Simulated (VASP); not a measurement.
## LaB6: energy against volume

LaB6 (cab6, Pm-3m, 10.250 Å³/atom and stress up to 0.18 GPa in the relaxed cell, cube axes along x, y and z) under an equal strain ε along all three axes. PBE in VASP (plane waves, PAW), 600 eV, 12×12×12 Γ-centred mesh, Methfessel-Paxton smearing 0.10 eV; ions are relaxed within the symmetry of each strained cell; in the unstrained cell they are held fixed, with forces up to 0.025 eV/Å.

Here V stands for volume and E for E less E0.

```
volume (Å³/atom)  E less E0 (meV/atom)  pressure (GPa)
----------------  --------------------  --------------
9.6469                           20.82           11.60
9.7953                           11.49            8.39
9.9452                            4.98            5.37
10.0967                           1.19            2.52
10.2496                           0.00           -0.18
10.4042                           1.31           -2.69
10.5602                           5.01           -5.06
10.7178                          11.03           -7.29
10.8770                          19.24           -9.39
11.2001                              ?               ?
```

Fit E of the 9 rows that show it with the third-order Birch-Murnaghan form, a cubic in V^(-2/3). With u = V^(-2/3) - 0.212, the rows have u = 0.008669, 0.006435, 0.004234, 0.002066, -0.000069, -0.002173, -0.004245, -0.006286, -0.008299. Least squares gives E = -0.002 + 1.89·u + 278279·u² - 164716·u³. Residuals (row less fit): 0.000, 0.000, -0.002, 0.002, 0.001, 0.000, -0.007, 0.007, -0.002; standard error 0.005 (degrees of freedom: 5). Its minimum lies at u = -0.000003, so V0 = (0.211997)^(-3/2) = 10.24. There d²E/du² = 556600 and d³E/du³ = -988300, so B0 = (4/9) × 10.24^(-7/3) × 556600 × 0.160218 = 174 GPa (the last factor turns the table's units into GPa), and B0' = 4 + (2/3) × 0.211997 × (-988300)/556600 = 3.7. B0' rests on the cubic coefficient alone and has a standard error well below 0.1 from these residuals.

Question: What does the fit predict for E at V = 11.2001, and how far is the calculated value from it?

Answer: u = -0.012235, so E = -0.002 + 1.89 × (-0.012235) + 278279 × (-0.012235)² - 164716 × (-0.012235)³ = 41.934 meV/atom. The calculation gives 41.95 meV/atom, 0.016 meV/atom above the prediction (0.0 % of the range of E in the table). The row lies outside the fitted rows, so this is an extrapolation. The scatter of the fitted rows lies at the last printed digit.

In a metal these values are sensitive to mesh and smearing; energies are taken to zero smearing, stresses follow the free energy. Other structures, which can take over under pressure, weren't tried. The same form fitted to the pressure column gives B0' = 3.7; series where the two differ by over 0.4 aren't shown. For LaB6: the electron count is odd and the run is not spin-polarised, which forces a metal. Rows are the converged runs of the series near zero and its far end; series whose fitted rows scatter by over a few per cent of the range, as at a crossing or softening among them, aren't shown in this form.
